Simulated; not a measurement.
# How the bulk modulus B0 of antifluorite K₂Te moves with the method

No measured value is used here.

```csv
level (code),value (GPa),cell (Å³/atom)
LDA,16.8,41.49
PBEsol,14.3,44.16
PBEsol+SOC,14.2,44.19
HSE06,13.9,45.84
PBE0,13.9,45.81
```

LDA, PBEsol, PBEsol+SOC, HSE06, PBE0: the relaxation could not lower the start's symmetry, so the cell can be a saddle point above a distorted one. Each level is taken at its own relaxed cell. Cutoffs and k meshes differ between the levels. The program's density-functional and Hartree–Fock values are scalar-relativistic unless marked +SOC, with PAW data made under PBE.

The program is a first-principles code.
